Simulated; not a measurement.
## Cd_Se in zinc-blende CdSe

Level of theory: PBE, PAW (plane waves to 420 eV). Cell: 64 sites, 2×2×2 repeats of a cell of 8 atoms; final energies on a 2×2×2 shifted mesh. Site at the start: the Se site. Charged cells carry a point-charge image correction with potential alignment at far atoms. Dielectric constants: PBE linear response of the host. Host gap at this level: 0.49 eV. A cell of this size leaves errors of a few tenths of an eV. The semilocal functional narrows the gap, so deep levels can fall outside it. Spin–orbit coupling is left out. Each state is the lowest found from its start.

Formation energies E_f are given with the Fermi level at the valence-band maximum. Chemical conditions: Cd-rich (Δμ(Cd) = 0.00 eV, Δμ(Se) = -1.27 eV; only phases computed here count, gases as isolated molecules at 0 K); Se-rich (Δμ(Cd) = -1.27 eV, Δμ(Se) = 0.00 eV; only phases computed here count, gases as isolated molecules at 0 K). Reference phases: Cd: hcp Cd, Se: trigonal Se.

Charges with a result: +3, +2. Others weren't obtained, and one of them could lie lower, also by skipping a charge.

```
charge         moment (μB)  largest move off a lattice site (Å)  image correction with alignment (eV)  E_f, Cd-rich (eV)  E_f, Se-rich (eV)
------  ------------------  -----------------------------------  ------------------------------------  -----------------  -----------------
+3†               quenched                                 0.52                                  1.04                  –                  –
+2      not spin-polarised                                 0.52                                  0.58              -0.08               2.45
```

† Not settled in this cell, so no level is given: charge +3: a level filled in part, carriers not clearly localised, level within 0.1 eV of a band edge or past it.

Starting moments that weren't kept: charge +3 began with 1 μB and ended with 0.0.

No usable result was obtained for charge +1, 0.
